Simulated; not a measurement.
CaS, response to strain

Base system: CaS in the rock salt structure (space group Fm-3m, No. 225; a = 5.6332 Å). Axes: x, y, z lie along the cube axes.

Strains are applied to the cell and any free atomic positions relax.

All numbers come from PBEsol (PAW; 420 eV plane waves; no SOC).

Notes on the quantities. energy relative to the base: free energy F.

```tsv
uniaxial strain ε_zz (%)	energy relative to the base (meV/atom)
-3	9.9
-2.5	6.7
-2	?
-1.5	2.3
-1	1.0
-0.5	0.2
0	0.0
```

**Question.** Fit ΔE = Aε² + Bε³ (ε in %) to the rows shown and predict the withheld row.

**Answer.** Least squares on the printed values gives A = 0.938 and B = -0.054 meV/atom (largest residual 0.0 meV/atom); this predicts 4.2 meV/atom, and the run gives 4.2 meV/atom, in agreement.

No phonon test of stability was made.
